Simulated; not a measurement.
Arrangements of (Ga,In)P (zinc blende start, 16 atoms, Ga 0.500, In 0.500; order 0 is the random alloy's value, which an ordered cell can share, negative favours unlike neighbours; against end members of that type):

A. R3m cell, first-shell order 0.00 (not random: CuPt-type order, second-shell order -1)
B. P-4m2 cell, first-shell order -0.33
C. Ima2 cell, first-shell order -0.17

The numbers are results of PBE (plane waves to 420 eV, PAW), not measurements. No spin–orbit coupling; PBE gaps are too small against experiment.

Question: Order them by mixing enthalpy, lowest first.

Answer: B (50 meV/site), C (62 meV/site), A (73 meV/site)
